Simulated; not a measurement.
Start of a relaxation of tetragonal indium (1 1 0) on wurtzite AlN (1 0 0) (film strained to the substrate, started from cuts of the bulks and a machine-learned relaxation; slabs Al30N30 and In16, which can lie off the formulas), prepared with a machine-learned potential:

```yaml
crystal:
  lattice:
    - [5.01816, 0.00000, 0.00387]
    - [5.01816, 9.39076, 0.01382]
    - [1.69165, 1.32969, 25.17207]
  atoms:
    - { symbol: Al, position: [0.99221, 0.48632, 0.09970] }
    - { symbol: Al, position: [0.65970, 0.81917, 0.09967] }
    - { symbol: Al, position: [0.32618, 0.15236, 0.09971] }
    - { symbol: Al, position: [0.30696, 0.65654, 0.07293] }
    - { symbol: Al, position: [0.97426, 0.98963, 0.07289] }
    - { symbol: Al, position: [0.64067, 0.32321, 0.07275] }
    - { symbol: N, position: [0.60961, 0.48521, 0.10319] }
    - { symbol: N, position: [0.27632, 0.81873, 0.10324] }
    - { symbol: N, position: [0.94269, 0.15226, 0.10320] }
    - { symbol: N, position: [0.95101, 0.65698, 0.06904] }
    - { symbol: N, position: [0.61801, 0.99040, 0.06898] }
    - { symbol: N, position: [0.28432, 0.32386, 0.06830] }
    - { symbol: Al, position: [0.13513, 0.30337, 0.20943] }
    - { symbol: Al, position: [0.80206, 0.63658, 0.20920] }
    - { symbol: Al, position: [0.46842, 0.97020, 0.20921] }
    - { symbol: Al, position: [0.47165, 0.47472, 0.17548] }
    - { symbol: Al, position: [0.13804, 0.80826, 0.17546] }
    - { symbol: Al, position: [0.80462, 0.14180, 0.17548] }
    - { symbol: N, position: [0.75407, 0.30317, 0.21046] }
    - { symbol: N, position: [0.42077, 0.63643, 0.21024] }
    - { symbol: N, position: [0.08715, 0.97008, 0.21025] }
    - { symbol: N, position: [0.09416, 0.47473, 0.17410] }
    - { symbol: N, position: [0.76035, 0.80849, 0.17421] }
    - { symbol: N, position: [0.42676, 0.14217, 0.17407] }
    - { symbol: Al, position: [0.27879, 0.12116, 0.31696] }
    - { symbol: Al, position: [0.94548, 0.45449, 0.31695] }
    - { symbol: Al, position: [0.61172, 0.78787, 0.31659] }
    - { symbol: Al, position: [0.61922, 0.29283, 0.28220] }
    - { symbol: Al, position: [0.28583, 0.62599, 0.28194] }
    - { symbol: Al, position: [0.95205, 0.95976, 0.28195] }
    - { symbol: N, position: [0.89940, 0.12081, 0.31794] }
    - { symbol: N, position: [0.56571, 0.45452, 0.31792] }
    - { symbol: N, position: [0.23225, 0.78775, 0.31761] }
    - { symbol: N, position: [0.24002, 0.29288, 0.28171] }
    - { symbol: N, position: [0.90659, 0.62613, 0.28154] }
    - { symbol: N, position: [0.57295, 0.95978, 0.28154] }
    - { symbol: Al, position: [0.42060, 0.93900, 0.42332] }
    - { symbol: Al, position: [0.08761, 0.27245, 0.42369] }
    - { symbol: Al, position: [0.75360, 0.60601, 0.42326] }
    - { symbol: Al, position: [0.76497, 0.11067, 0.38976] }
    - { symbol: Al, position: [0.43169, 0.44395, 0.38972] }
    - { symbol: Al, position: [0.09690, 0.77744, 0.38915] }
    - { symbol: N, position: [0.04309, 0.93756, 0.42552] }
    - { symbol: N, position: [0.70955, 0.27220, 0.42522] }
    - { symbol: N, position: [0.37390, 0.60677, 0.42546] }
    - { symbol: N, position: [0.38431, 0.11046, 0.38918] }
    - { symbol: N, position: [0.05043, 0.44435, 0.38917] }
    - { symbol: N, position: [0.71658, 0.77751, 0.38880] }
    - { symbol: Al, position: [0.55051, 0.75748, 0.52718] }
    - { symbol: Al, position: [0.21495, 0.09207, 0.52681] }
    - { symbol: Al, position: [0.88354, 0.42333, 0.52673] }
    - { symbol: Al, position: [0.90514, 0.93156, 0.49902] }
    - { symbol: Al, position: [0.57897, 0.26168, 0.49934] }
    - { symbol: Al, position: [0.24508, 0.59152, 0.49894] }
    - { symbol: N, position: [0.18369, 0.75650, 0.53321] }
    - { symbol: N, position: [0.85836, 0.08992, 0.53011] }
    - { symbol: N, position: [0.52378, 0.42445, 0.53013] }
    - { symbol: N, position: [0.52848, 0.92779, 0.49622] }
    - { symbol: N, position: [0.19710, 0.26207, 0.49611] }
    - { symbol: N, position: [0.86002, 0.59628, 0.49615] }
    - { symbol: In, position: [0.41139, 0.92514, 0.66987] }
    - { symbol: In, position: [0.68644, 0.19419, 0.67907] }
    - { symbol: In, position: [0.98728, 0.42387, 0.67408] }
    - { symbol: In, position: [0.11609, 0.73867, 0.62597] }
    - { symbol: In, position: [0.65164, 0.66929, 0.74412] }
    - { symbol: In, position: [0.91062, 0.90009, 0.74150] }
    - { symbol: In, position: [0.14513, 0.17052, 0.75522] }
    - { symbol: In, position: [0.38163, 0.47105, 0.74375] }
    - { symbol: In, position: [0.87096, 0.41025, 0.85414] }
    - { symbol: In, position: [0.18034, 0.65723, 0.86070] }
    - { symbol: In, position: [0.37621, 0.90104, 0.84706] }
    - { symbol: In, position: [0.60369, 0.17445, 0.84295] }
    - { symbol: In, position: [0.07522, 0.15219, 0.92970] }
    - { symbol: In, position: [0.33602, 0.37788, 0.93949] }
    - { symbol: In, position: [0.69205, 0.65425, 0.93215] }
    - { symbol: In, position: [0.78799, 0.93246, 0.92724] }
```

All values below come from PBE (plane waves to 420 eV, PAW). Spin–orbit coupling is left out; the runs are not spin-polarised. Its k-point mesh 6×3×1, Fermi–Dirac width 0.05 eV.

Held fixed: cell quantities a, b, gamma; free forces relaxed under 0.04 eV/Å.

Problem. What does it relax into, and how much energy is released?

Solution. The energy falls by 3.889 eV, and the end has space group P1.

```yaml
crystal:
  lattice:
    - [5.01739, -0.00023, -0.08815]
    - [5.01683, 9.39037, -0.14501]
    - [1.23081, 1.15199, 23.77065]
  atoms:
    - { symbol: Al, position: [0.98565, 0.47437, 0.08972] }
    - { symbol: Al, position: [0.65204, 0.80706, 0.09009] }
    - { symbol: Al, position: [0.31926, 0.14075, 0.08987] }
    - { symbol: Al, position: [0.31074, 0.64561, 0.05223] }
    - { symbol: Al, position: [0.97481, 0.98094, 0.05451] }
    - { symbol: Al, position: [0.64682, 0.30830, 0.05539] }
    - { symbol: N, position: [0.60431, 0.47374, 0.08863] }
    - { symbol: N, position: [0.26888, 0.80855, 0.08890] }
    - { symbol: N, position: [0.93921, 0.14084, 0.09132] }
    - { symbol: N, position: [0.94085, 0.64471, 0.05426] }
    - { symbol: N, position: [0.60861, 0.97711, 0.05563] }
    - { symbol: N, position: [0.27518, 0.31150, 0.05479] }
    - { symbol: Al, position: [0.14339, 0.29549, 0.20430] }
    - { symbol: Al, position: [0.81039, 0.62834, 0.20422] }
    - { symbol: Al, position: [0.47708, 0.96175, 0.20429] }
    - { symbol: Al, position: [0.47722, 0.46603, 0.16601] }
    - { symbol: Al, position: [0.14349, 0.79950, 0.16604] }
    - { symbol: Al, position: [0.81068, 0.13250, 0.16744] }
    - { symbol: N, position: [0.76093, 0.29605, 0.20415] }
    - { symbol: N, position: [0.42829, 0.62858, 0.20352] }
    - { symbol: N, position: [0.09565, 0.96128, 0.20418] }
    - { symbol: N, position: [0.09671, 0.46600, 0.16642] }
    - { symbol: N, position: [0.76358, 0.79892, 0.16672] }
    - { symbol: N, position: [0.43055, 0.13273, 0.16685] }
    - { symbol: Al, position: [0.30323, 0.11658, 0.31809] }
    - { symbol: Al, position: [0.97001, 0.44975, 0.31850] }
    - { symbol: Al, position: [0.63727, 0.78256, 0.31813] }
    - { symbol: Al, position: [0.63834, 0.28751, 0.28030] }
    - { symbol: Al, position: [0.30560, 0.62032, 0.27992] }
    - { symbol: Al, position: [0.97245, 0.95339, 0.28031] }
    - { symbol: N, position: [0.92194, 0.11643, 0.31789] }
    - { symbol: N, position: [0.58833, 0.45001, 0.31807] }
    - { symbol: N, position: [0.25583, 0.78259, 0.31794] }
    - { symbol: N, position: [0.25699, 0.28747, 0.28038] }
    - { symbol: N, position: [0.92438, 0.62004, 0.28024] }
    - { symbol: N, position: [0.59080, 0.95358, 0.28038] }
    - { symbol: Al, position: [0.46361, 0.93754, 0.43103] }
    - { symbol: Al, position: [0.12978, 0.27062, 0.43228] }
    - { symbol: Al, position: [0.79636, 0.60413, 0.43248] }
    - { symbol: Al, position: [0.79987, 0.10836, 0.39410] }
    - { symbol: Al, position: [0.46651, 0.44167, 0.39425] }
    - { symbol: Al, position: [0.13389, 0.77441, 0.39414] }
    - { symbol: N, position: [0.08342, 0.93740, 0.43151] }
    - { symbol: N, position: [0.74895, 0.27098, 0.43172] }
    - { symbol: N, position: [0.41600, 0.60398, 0.43194] }
    - { symbol: N, position: [0.41775, 0.10868, 0.39405] }
    - { symbol: N, position: [0.08459, 0.44159, 0.39472] }
    - { symbol: N, position: [0.75235, 0.77411, 0.39412] }
    - { symbol: Al, position: [0.61602, 0.76160, 0.54362] }
    - { symbol: Al, position: [0.28778, 0.08977, 0.54373] }
    - { symbol: Al, position: [0.95115, 0.42464, 0.54593] }
    - { symbol: Al, position: [0.96360, 0.92921, 0.50838] }
    - { symbol: Al, position: [0.62878, 0.26363, 0.50860] }
    - { symbol: Al, position: [0.29819, 0.59459, 0.50882] }
    - { symbol: N, position: [0.24987, 0.75826, 0.54352] }
    - { symbol: N, position: [0.91497, 0.09264, 0.54327] }
    - { symbol: N, position: [0.58154, 0.42522, 0.54469] }
    - { symbol: N, position: [0.58358, 0.92940, 0.50702] }
    - { symbol: N, position: [0.24855, 0.26153, 0.50902] }
    - { symbol: N, position: [0.91349, 0.59673, 0.50946] }
    - { symbol: In, position: [0.45651, 0.91614, 0.65687] }
    - { symbol: In, position: [0.77398, 0.09572, 0.63779] }
    - { symbol: In, position: [0.33868, 0.41313, 0.63289] }
    - { symbol: In, position: [0.13346, 0.73186, 0.63759] }
    - { symbol: In, position: [0.46018, 0.71611, 0.76634] }
    - { symbol: In, position: [0.73591, 0.92849, 0.76447] }
    - { symbol: In, position: [0.91752, 0.29489, 0.71216] }
    - { symbol: In, position: [0.15294, 0.52372, 0.75520] }
    - { symbol: In, position: [0.72027, 0.41652, 0.84807] }
    - { symbol: In, position: [0.18413, 0.70508, 0.89746] }
    - { symbol: In, position: [0.15449, 0.99158, 0.83855] }
    - { symbol: In, position: [0.42304, 0.22204, 0.82088] }
    - { symbol: In, position: [0.86054, 0.15455, 0.94166] }
    - { symbol: In, position: [0.17598, 0.34141, 0.95744] }
    - { symbol: In, position: [0.73784, 0.65111, 0.96663] }
    - { symbol: In, position: [0.54510, 0.97036, 0.95924] }
```
